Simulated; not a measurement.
## beta Ga2O3: the defect Zr_Ga

The numbers are results of PBE, PAW (plane waves to 420 eV), not measurements. A supercell of 120 sites (1×3×2 repeats of a cell of 20 atoms) was used; the energies come from a 2×2×2 shifted sampling of its zone. Site at the start: the Ga(2) site. Finite-size correction: monopole term and site-potential alignment. Dielectric constants: PBE linear response of the host. Host gap at this level: 2.01 eV. A cell of this size leaves errors of a few tenths of an eV. The semilocal functional narrows the gap, so deep levels can fall outside it. Spin–orbit coupling is left out. Each state is the lowest found from its start.

Formation energies E_f are given with the Fermi level at the valence-band maximum. Chemical conditions: Ga-rich (Δμ(Ga) = 0.00 eV, Δμ(Zr) = -4.19 eV, bounded by monoclinic ZrO2; only phases computed here count, gases as isolated molecules at 0 K); O-rich (Δμ(Ga) = -4.56 eV, Δμ(Zr) = -10.26 eV, bounded by monoclinic ZrO2; only phases computed here count, gases as isolated molecules at 0 K). Reference phases: Ga: alpha gallium, Zr: hcp Zr.

Charges with a result: +1, 0, −1. Others weren't obtained, and one of them could lie lower, also by skipping a charge.

| charge | moment (μB) | point group | largest move off a lattice site (Å) | image correction with alignment (eV) | E_f, Ga-rich (eV) | E_f, O-rich (eV) |
|---|---|---|---|---|---|---|
| +1 | not spin-polarised | Cs | 0.12 | 0.27 | -1.47 | 0.05 |
| 0* | quenched | Cs | 0.11 | – | – | – |
| −1* | not spin-polarised | Cs | 0.11 | – | – | – |

* At this level the carrier isn't localised at the defect: at charge 0 electrons occupy the conduction band; at charge −1 electrons occupy the conduction band. Such a state is shallow or no state of the defect, and this cell gives it no level.

Point groups are those of the whole cell at tolerances of 0.03 and 0.1 Å ("near" where only the looser one holds); none is given for unsettled states.

Starting moments that weren't kept: charge 0 began with 1 μB and ended with 0.0.

No other site or start that was run ended lower by more than 0.1 eV.

Flagged in the runs: a doubtful potential alignment, a host whose relaxation on this sampling wasn't shown to rest.
